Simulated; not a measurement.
Defect calculation: Zn on the B site + 1 H in zinc-blende BN

Calculation: PBE, PAW (plane waves to 420 eV). Cell and caveats: 64-site cell; 2×2×2 shifted k-points; start: the B site; H antibonding at the neighbour; energies good to tenths of an eV; relaxed from one start, so a lower configuration may exist.

Neighbours after relaxation, in Å: of the Zn atom: N 1.81, N 1.81, N 1.81, N 1.87; of the H atom: N 1.01, N 1.72, N 1.72, N 1.72, B 1.75, B 1.75, B 1.75.

The name describes the start; the neighbours show where the atoms ended.

```
charge         moment (μB)  largest move off a lattice site (Å)
------  ------------------  -----------------------------------
0       not spin-polarised                                 0.30
```
